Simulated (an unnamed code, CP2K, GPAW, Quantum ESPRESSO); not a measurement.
One structure in several programs: a (100) slab of Pt (cut from a parent of space group no. 225; 6 atoms in the cell)

Self-consistent single point.

```
CELL_PARAMETERS angstrom
      2.81667     0.00000     0.00000
     -2.81667     2.81667     0.00000
      0.00000     0.00000    25.85790
ATOMIC_POSITIONS crystal
  Pt 0.00000 0.00000 0.38563
  Pt 0.00000 0.50000 0.30938
  Pt 0.00000 0.00000 0.53812
  Pt 0.00000 0.50000 0.46187
  Pt 0.00000 0.00000 0.69062
  Pt 0.00000 0.50000 0.61437
```

All programs got the same cell, k-point mesh and kind of occupations (in the unnamed code's words: kpoints.mp_grid.grid = 9 9 1; scf.occupations.method = fermi_dirac; scf.occupations.width = 0.1 eV); potentials, basis and cutoffs are each program's usual ones.

| code | model | largest force (eV/Å) | k-points | cutoff |
|---|---|---|---|---|
| GPAW | PBE, GPAW PAW datasets PBE (gpaw-data 1.0.1) | 0.284 | 25 | 600 eV |
| unnamed code | PBE, PAW files | 0.286 | 15 | default |
| Quantum ESPRESSO | PBE, PSlibrary PAW (PBE) pseudopotentials | 0.260 | 15 | 45 Ry |
| CP2K | PBE, GPW, DZVP-MOLOPT-SR-GTH basis, GTH-PBE potentials (GTH_POTENTIALS) | 0.249 | 41 | grid 500 Ry |

Size of the force on each atom (eV/Å): Sizes of forces hide their directions.

```tsv
code	Pt1	Pt2	Pt3	Pt4	Pt5	Pt6
GPAW	0.251	0.284	0.067	0.067	0.284	0.251
unnamed code	0.260	0.286	0.069	0.069	0.286	0.260
Quantum ESPRESSO	0.260	0.228	0.069	0.069	0.228	0.260
CP2K	0.239	0.249	0.071	0.070	0.249	0.238
```

The spread over the programs that give each value: largest force within 0.037 eV/Å.

The starting cell comes from a database of computed structures (which also holds hypothetical and non-ambient phases and stackings), without a prior relaxation at this level. The slab is cut from that crystal, and its faces are unrelaxed. Its lattice was rescaled in the plane by a random factor within 2.5 % of one. On the unnamed code's run: Spin-orbit coupling is off. Spin polarisation is off.

Problem. Why do the programs differ, and what cannot be compared?

Solution. Differences of this kind can come from the potentials, where these differ, and from what each basis and cutoff leave unconverged. The valence holds different numbers of electrons (GPAW 96, the unnamed code 108, Quantum ESPRESSO 60, CP2K 108). The zero of total energies and Fermi levels follows the potentials and each program's conventions, so they are not compared here. CP2K uses small atom-centred bases, whose incompleteness enters pressures, forces and empty levels differently from a plane-wave cutoff. The programs reduce the same mesh by symmetry to different extents, which changes the work and not the result.

Left out of this page: ABINIT (stopped by limits of time or memory).

Keys are those of the unnamed code.
